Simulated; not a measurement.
Start from HgS (space group P3_221, No. 154; a = 4.465 Å, c = 9.758 Å; made of chains). Axes: x lies along a and z along c of the hexagonal cell.

All numbers come from plane-wave PAW DFT at the PBE level (unnamed code 420 eV), without spin-orbit coupling.

Strains are applied to the cell and any free atomic positions relax; under biaxial strain the out-of-plane vector relaxes too.

One change was made to it. Results:

| quantity | base | after |
|---|---|---|
| band gap | 1.83 eV | 1.73 eV |
| pressure (mean of the normal stresses, compression positive) | 0.0 kbar | 1.8 kbar |

Task: Name the change that was made.
A. strain tensor (xx, yy, zz, yz, xz, xy) = (−2.99, −1.42, +0.29, +0.26, −1.25, −0.87) %
B. isotropic strain −0.56 %
C. biaxial strain −1.69 %, plane normal [001], relaxed out of plane

Result: C, biaxial strain −1.69 %, plane normal [001], relaxed out of plane. For comparison, the band gap in the other runs: isotropic strain −0.56 % gives 1.79 eV; strain tensor (xx, yy, zz, yz, xz, xy) = (−2.99, −1.42, +0.29, +0.26, −1.25, −0.87) % gives 1.69 eV.

With Hg present, leaving out spin-orbit coupling can change the band edges. Stability against distortions was not tested. No dispersion term is included, though the crystal is made of layers, chains or molecules, so its spacings can come out too wide.
